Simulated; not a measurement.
**What pressure 9 GPa does to Mg2Sn**

Base system: Mg₂Sn (space group Fm-3m, No. 225; a = 6.761 Å).

The change: cell and atoms relaxed at a pressure of 9 GPa.

Level of theory: r2SCAN, PAW, 500 eV (no SOC). Settings: 12×12×12 k-points, 0.05 eV Fermi–Dirac smearing.

The volume per atom decreases by 3.48 Å³ to 22.28 Å³ and the density increases by 0.56 g/cm³ to 4.16 g/cm³. The lattice parameter a decreases by 0.319 Å (6.761 Å → 6.442 Å) and the shortest interatomic distance shrinks by 0.1383 Å, from 2.928 Å to 2.789 Å. The enthalpy H = E + PV relative to the base's energy comes out as +1.34 eV/atom and the band gap increases by 0.065 eV to 0.26 eV. The gap character stays indirect, Γ → X and the smallest direct gap goes up by 0.66 eV (2.01 eV → 2.67 eV). The width of the top valence band increases by 0.376 eV to 3.15 eV and the electron mass changes from 1.0 mₑ along k, 0.14 mₑ across (at X) to 0.59 mₑ along k, 0.18 mₑ across (at X). The hole mass (degenerate bands, along [100]) changes from 0.12, 0.24, 0.24 mₑ (at Γ) to 0.16, 0.24, 0.24 mₑ (at Γ).

Cost of the whole job for the changed cell (relaxation, final SCF and bands): roughly 30 core-seconds.

Load acts through the strain it causes; cell and atoms are relaxed under it. Masses are band curvatures over ±0.01 Å⁻¹ around the edge. Along k means along the line from Γ to the band edge. Stability against distortions was not tested. No other phases were tried under pressure.
